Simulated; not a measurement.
A structure of GaN 3C slid on a shuffle plane (in a parent form that need not be the stable one) off equilibrium:

```xyz
12
Lattice="3.2163 0.0000 0.0000 -1.6081 2.7854 0.0000 0.0000 0.3714 15.7564" Properties=species:S:1:pos:R:3 pbc="T T T"
Ga     0.0000     0.0000     0.0000
N      0.0000     0.0000     1.9696
Ga     0.0000     1.8569     2.6261
N      0.0000     1.8569     4.5956
Ga     0.0000     3.7138     5.2522
N      0.0000     3.7138     7.2217
Ga     0.0000     0.0000     7.8782
N      0.0000     0.0000     9.8478
Ga     0.0000     1.8569    10.5043
N      0.0000     1.8569    12.4739
Ga     0.0000     3.7138    13.1304
N      0.0000     4.0852    15.0999
```

All values below come from PBE (plane waves to 420 eV, PAW). No spin–orbit coupling. Its k-point mesh 9×9×2, Fermi–Dirac width 0.01 eV.

### Question
What forces act on the atoms (eV/Å, in the order given)?

### Answer
```tsv
atom	Fx	Fy	Fz
Ga1	0.000	0.029	0.039
N2	0.000	-0.054	0.027
Ga3	0.000	0.010	-0.021
N4	0.000	-0.004	0.019
Ga5	0.000	0.001	-0.019
N6	0.000	0.001	0.019
Ga7	0.000	0.003	-0.019
N8	0.000	0.014	0.016
Ga9	0.000	0.019	-0.027
N10	0.000	0.093	-0.014
Ga11	0.000	0.460	0.192
N12	0.000	-0.570	-0.212
```
